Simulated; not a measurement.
Step 1 of the relaxation of Se vacancy in trigonal Se, charge +1: positions (Å) and forces (eV/Å). Computed with PBE-D3(BJ), PAW (plane waves to 420 eV). 2×2×2 Γ-centred k-points, spin-polarised from a moment of 1 μB. The relaxation began from the geometry relaxed at the charge before, with small random moves.

```
53
Lattice="12.2001 0.0000 0.0000 -6.1001 10.5656 0.0000 0.0000 0.0000 10.2600" Properties=species:S:1:pos:R:3:forces:R:3 pbc="T T T"
Se     0.8695     0.0245     1.8408    0.1396    0.1454    0.0009
Se     1.4863     2.5560     0.0509    0.0439    0.0461   -0.0399
Se    -0.5087     0.8901     8.5545    0.0370    0.1196   -0.1377
Se     0.9482    -0.0748     6.7427   -0.0898    0.0586    0.0185
Se     1.5037     2.6133     5.0922    0.0762    0.1011    0.1901
Se    -2.5495     4.4228     3.4181    0.0588   -0.1854    0.0285
Se    -1.0267     3.4599     1.7470   -0.0542    0.1449    0.1132
Se    -0.4991     6.1436     0.0321   -0.0030    0.0574    0.0048
Se    -2.5440     4.4069     8.5489    0.0441    0.0169    0.0029
Se    -1.0459     3.5259     6.8304   -0.0694   -0.0659   -0.0413
Se    -0.5033     6.1783     5.1577   -0.0679   -0.0049    0.0007
Se    -4.6750     8.1117     3.4248    0.0588   -0.1869   -0.0236
Se    -3.1319     7.1012     1.7285   -0.0478    0.0227    0.0048
Se    -2.5246     9.6747     0.0080   -0.0049   -0.0116    0.0495
Se    -4.6114     7.9844     8.5551   -0.0020    0.0000   -0.0287
Se    -3.0962     7.0877     6.8269   -0.0231   -0.0067   -0.0410
Se    -2.5341     9.7037     5.1295    0.0011   -0.0049   -0.0123
Se     3.5601     0.8789     3.4035    0.0145   -0.0221    0.0130
Se     5.0762    -0.0060     1.7095   -0.0016    0.0073   -0.0193
Se     5.6068     2.6413    -0.0202    0.0013   -0.0073   -0.0090
Se     3.5733     0.8439     8.5556   -0.0454    0.0097   -0.0010
Se     5.0810    -0.0065     6.8371    0.0169   -0.0259   -0.0185
Se     5.6080     2.6507     5.1202   -0.0219   -0.0128    0.0226
Se     1.5294     4.3736     3.4194   -0.0166   -0.0119   -0.0005
Se     3.0187     3.4954     1.7023    0.0128   -0.0149   -0.0012
Se     3.5661     6.1582     0.0001    0.0252    0.0342    0.0523
Se     1.5246     4.3252     8.5772   -0.0030   -0.0521   -0.0180
Se     2.9989     3.4786     6.8407   -0.0561   -0.0460   -0.0720
Se     3.5634     6.1701     5.1411   -0.0364   -0.0339   -0.0420
Se    -0.5005     7.9170     3.4335   -0.0230    0.0122    0.0681
Se     1.0038     7.0346     1.7306    0.0031   -0.0113   -0.0756
Se     1.5928     9.7073     0.0051   -0.0223   -0.0321   -0.0143
Se    -0.4883     7.9118     8.5878   -0.0132   -0.0556    0.0432
Se     1.0102     7.0223     6.8692    0.0182    0.0359   -0.0046
Se     1.5712     9.7016     5.1368   -0.0029   -0.0102   -0.0274
Se     7.6474     0.8656     3.4230    0.0232    0.0064   -0.0507
Se     9.1778     0.0383     1.6926   -0.0660   -0.0438    0.1379
Se     9.6795     2.6704     0.0134   -0.0304   -0.0660   -0.0525
Se     7.6982     0.8346     8.5268   -0.0213    0.0381   -0.0306
Se     9.2431    -0.0095     6.7986   -0.0192   -0.0052    0.0028
Se     9.6632     2.6380     5.1079    0.0990    0.1486   -0.0853
Se     5.5954     4.3910     3.4087   -0.0022    0.0306   -0.0420
Se     7.1022     3.5236     1.6899    0.0176    0.0507   -0.0125
Se     7.6106     6.2215     0.0184    0.0019    0.0208    0.0648
Se     5.5965     4.3842     8.5163   -0.0250   -0.0089    0.0015
Se     7.1239     3.5125     6.8136    0.0243    0.0101   -0.0068
Se     7.6127     6.2682     5.1145    0.0388    0.0659    0.0021
Se     3.5560     7.9166     3.4364    0.0180    0.0223   -0.0121
Se     5.0589     7.0487     1.7193    0.0023   -0.0270   -0.0429
Se     5.6780     9.7672     0.0737   -0.0793   -0.2334    0.0100
Se     3.5846     7.8987     8.5468    0.0012   -0.0129    0.0110
Se     5.0783     7.0245     6.8280    0.0456    0.0329    0.0133
Se     5.6224     9.8373     4.9881    0.0244   -0.0383    0.1070
```

The cell's energy here lies 0.044 eV above the relaxed end, reached after 8 steps. The starting moment was not kept: the relaxed end is non-magnetic although the cell has an odd number of electrons, so it holds no localised unpaired spin. A state with a moment of 1 μB could relax differently.
